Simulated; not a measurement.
## How far PBE and PBEsol part for hypothetical Fm-3m WTe2, Te → I

Base system: WTe2 (space group Fm-3m, No. 225; a = 6.661 Å; a hypothetical phase, not in the database extracts checked).

(Cell as relaxed with PBE.)

Levels (PAW, earlier PAW set): PBE (420 eV, without spin-orbit coupling); PBEsol (420 eV, no SOC).

Each level relaxes its own structure.

| base | PBE | PBEsol |
|---|---|---|
| volume per atom | 24.63 Å³ | 23.63 Å³ |
| lattice parameter a | 6.661 Å | 6.569 Å |
| band gap | zero | zero |

Perturbation: every Te is replaced by I, then cell and atoms are relaxed.

| quantity | PBE | PBEsol |
|---|---|---|
| band gap | 0.60 eV | ___ |
| gap character | indirect, K–Γ (46 % along) → Γ–L (70 % along) | ___ |
| volume per atom | 25.46 Å³ | ___ |

**Question.** What does PBEsol give?

**Answer.** 
- band gap, PBEsol: 0.57 eV
- gap character, PBEsol: indirect, K–Γ (46 % along) → a point along ⟨111⟩, about 0.5 Å⁻¹ from Γ
- volume per atom, PBEsol: 24.26 Å³

PBE's band gap lies 0.03 eV above PBEsol's; both gaps are indirect, from a point on K–Γ to one on Γ–L (the ⟨111⟩ direction); PBE's volume per atom lies 1.20 Å³ above PBEsol's (5.0 %). Neither level is exact; PBEsol is the comparison here, not a measurement.

With I and W present, leaving out spin-orbit coupling can change the band edges. Stability against distortions was not tested. As relaxed here, WI2 is a hypothetical phase, not in the database extracts checked. The final runs are not spin-polarised. WTe2 has a high density of states at the Fermi level and may be magnetic at this level.
